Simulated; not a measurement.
## Computed paths: interstitial H in wurtzite AlN strained by +1.5 % along x and y, z held, charge state +1

Defect: interstitial H in wurtzite AlN strained by +1.5 % along x and y, z held, charge state +1. Level of theory: PBE, PAW (plane waves to 420 eV).

Cell of 72 host sites held at the strained lattice (strain from the relaxed PBE one, atoms relaxed); a 2×2×2 k-point mesh shifted by half a step along c; Fermi-Dirac width 0.01 eV, spin-restricted; finite-size errors left in. Static, classical nuclei. The charge state is imposed; whether it is stable for some Fermi level was not computed. Sites that were not tried may lie lower.

```tsv
Route	Start site over the lowest site run (eV)	Hop (Å)	Forward barrier (eV)	Backward barrier (eV)	Neighbours at the start	Neighbours at the saddle	Saddle order
a concerted move, in which H travels most	0.00	1.90	0.97	0.65	Al at 2.00; N at 1.02 Å	Al at 1.71, Al at 1.97; N at 1.39, N at 1.40 Å	not checked, on a symmetry element
a direct jump of one H atom	0.25	1.26	0.78	0.78	2 Al at 2.02, Al at 2.06; N at 1.04 Å	Al at 1.74; 2 N at 1.43 Å	not checked, on a symmetry element
```

Paths come from climbing-image nudged elastic band runs.  A band can be held on a symmetry element, so unchecked saddle points there may be too high. A further band (a direct jump of one H atom, 1.89 Å) gave 0.65 eV forward on its own sampling, 0.97 eV above the lowest site run, but the program raised a warning about an end point of the band, so it is not taken as a result. A further band (a concerted move, in which H travels most, 1.83 Å) gave 0.51 eV forward on its own sampling, 0.51 eV above the lowest site run, but a shoulder points to a second hump between its images, so it is not taken as a result.

The whole set of runs took roughly 3 core-hours.
